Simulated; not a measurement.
Cell and atoms of amorphous zirconia (Zr24O48):

```
CELL_PARAMETERS angstrom
     10.21661     0.04522    -0.05145
      0.04522     9.35653     0.36985
     -0.05145     0.36985    10.17605
ATOMIC_POSITIONS crystal
  Zr 0.05998 0.21092 0.96026
  Zr 0.99344 0.54856 0.86288
  Zr 0.77477 0.58571 0.20713
  Zr 0.43180 0.11140 0.95019
  Zr 0.72930 0.32647 0.95264
  Zr 0.32233 0.45570 0.90302
  Zr 0.43843 0.92386 0.42204
  Zr 0.41460 0.77309 0.08422
  Zr 0.70494 0.70093 0.89664
  Zr 0.67512 0.93913 0.11565
  Zr 0.36468 0.49610 0.46566
  Zr 0.99353 0.88722 0.87302
  Zr 0.27146 0.72691 0.66820
  Zr 0.32073 0.24393 0.25865
  Zr 0.87856 0.21275 0.64936
  Zr 0.15212 0.94394 0.20077
  Zr 0.92845 0.16139 0.24878
  Zr 0.63768 0.28924 0.33346
  Zr 0.04213 0.43947 0.45483
  Zr 0.13918 0.57420 0.15122
  Zr 0.79388 0.90487 0.43561
  Zr 0.23158 0.12402 0.66702
  Zr 0.71831 0.53375 0.57615
  Zr 0.53621 0.26248 0.67651
  O  0.92690 0.34714 0.84636
  O  0.20436 0.41666 0.32156
  O  0.27491 0.03254 0.32213
  O  0.45624 0.40744 0.31774
  O  0.87240 0.03484 0.56135
  O  0.61262 0.93532 0.49876
  O  0.89906 0.30669 0.37015
  O  0.33196 0.57238 0.06122
  O  0.15578 0.86228 0.76499
  O  0.68841 0.27514 0.53755
  O  0.53217 0.89931 0.95993
  O  0.17172 0.54789 0.78041
  O  0.69187 0.38142 0.15634
  O  0.79679 0.87934 0.96777
  O  0.48905 0.14452 0.34268
  O  0.98891 0.96067 0.31589
  O  0.51824 0.47280 0.59437
  O  0.61552 0.14252 0.03171
  O  0.04414 0.99339 0.03152
  O  0.71771 0.21219 0.78259
  O  0.23696 0.74412 0.22059
  O  0.61720 0.67462 0.07826
  O  0.69139 0.51244 0.37422
  O  0.79887 0.71617 0.53497
  O  0.11850 0.18390 0.17335
  O  0.87517 0.21240 0.05768
  O  0.73962 0.08110 0.27525
  O  0.39699 0.71109 0.49129
  O  0.18108 0.57197 0.53112
  O  0.08485 0.24645 0.56571
  O  0.11879 0.42215 0.00989
  O  0.97703 0.56598 0.27091
  O  0.77466 0.79688 0.25180
  O  0.34536 0.28032 0.57054
  O  0.36319 0.27173 0.07285
  O  0.30539 0.94817 0.57738
  O  0.05693 0.70087 0.00050
  O  0.00556 0.09753 0.79021
  O  0.23710 0.22451 0.85088
  O  0.30768 0.96395 0.04945
  O  0.50592 0.86265 0.23270
  O  0.82641 0.54688 0.00253
  O  0.69436 0.52944 0.78619
  O  0.49324 0.33850 0.85859
  O  0.39912 0.64721 0.80417
  O  0.90019 0.44296 0.59698
  O  0.43299 0.08916 0.75279
  O  0.89006 0.72499 0.79141
```

Methods: PBE, scalar-relativistic without spin-orbit coupling; r2SCAN, scalar-relativistic without spin-orbit coupling. Neutral PBE cell, which sets geometry, pressure and energy: sampling: a 2×2×2 Γ-centred mesh; Fermi-Dirac width 0.02 eV; no spin polarisation.

It comes from a melt-quench run on a machine-learned potential (CHGNet), relaxed afterwards by DFT. O atoms were pushed apart during the dynamics, to hinder bonds among them. The hot cell started wider than the set density and was brought back towards it in steps. It is the lowest in DFT energy of 2 quenches. It is a model cell: composition and starting density were chosen by hand, and all elements were melted together. No dispersion term was used. A short ab initio anneal came between quench and relaxation. The simulated quench is rapid and tends to freeze in more defects than a deposited or slowly cooled glass has. Values belong to this one cell and scatter from quench to quench. Volume and shape were free in the relaxation.

Question: Give the pressure, the energy against reference phases and the spacing of the highest filled and lowest empty levels.

Answer: 
| Property | Value |
|---|---|
| Pressure on a 2×2×2 Γ-centred mesh | 0.04 GPa |
| Largest force and stress component on that mesh (the relaxation ran on the zone centre alone) | 0.08 eV/Å and 0.1 GPa |
| Energy relative to monoclinic ZrO2 (lowest mix at this level among the phases computed, not always the ambient ones) | 0.188 eV/atom |
| Level gap on a 2×2×2 Γ-centred mesh (PBE) | 3.60 eV |
| Level gap at the zone centre (PBE) | 3.71 eV |
| Level gap at the zone centre (r2SCAN) | 4.16 eV |
| Distance between the nearest levels spread over more than a fifth of the atoms or a third of the atoms of their main element (six at least) (PBE, zone centre) | 3.80 eV |

Question: At PBE and the zone centre, how localised are the states just below and above the Fermi level (participation number: the atoms over which a state spreads)?

Answer: The highest filled state is spread over 9.1 atoms' worth, largest on O30, with weights by element (charge in smoothed Voronoi cells) O 0.96, Zr 0.04. The lowest empty state is spread over 23.8 atoms' worth, largest on Zr9, with weights by element (charge in smoothed Voronoi cells) Zr 0.66, O 0.34.

At PBE the levels at the filled edge of the gap are localised (band-tail or defect states).

Cut-offs for bonds: Zr-Zr 3.41 Å, Zr-O 2.80 Å, O-O 1.58 Å. Two cations that share two anions don't count as bonded, nor two that share one unless they lie closer than Zr-Zr 3.32 Å.

Added carriers, by the program with PBE, scalar-relativistic without spin-orbit coupling on the zone centre alone. Charged cells keep the cell fixed and stand in a uniform background, with no image correction, at a width of 0.01 eV; where the count is odd the moment is locked at 1 μB, unless the neutral cell bore moments. Each starts from the undistorted neutral geometry alone. PBE's self-interaction favours spread-out carriers, so it can miss traps that a hybrid finds.

Question: What happens at PBE when the cell takes an extra electron and the atoms relax?

Answer: Relaxation lowers the charged cell by 0.16 eV. The largest moves are O69 0.24 Å, O33 0.15 Å, Zr11 0.14 Å, O53 0.14 Å. The level that holds the added charge spreads over 11.9 atoms' worth, most on Zr13 (weight 0.18): a partly localised carrier. No bond crosses its cut-off with a change of over 0.15 Å (metal-metal contacts aside). Made neutral again at that geometry, the cell lies +0.33 eV from the neutral start.

Question: What happens at PBE when the cell takes a hole and the atoms relax?

Answer: Relaxation lowers the charged cell by 0.26 eV. The largest moves are O48 0.62 Å, O30 0.19 Å, O39 0.16 Å, O70 0.15 Å. The level that was emptied spreads over 2.9 atoms' worth, most on O30 (weight 0.54): a localised (trapped) carrier, which neighbours of that atom can share. No bond crosses its cut-off with a change of over 0.15 Å (metal-metal contacts aside). Made neutral again at that geometry, the cell lies +0.95 eV from the neutral start.
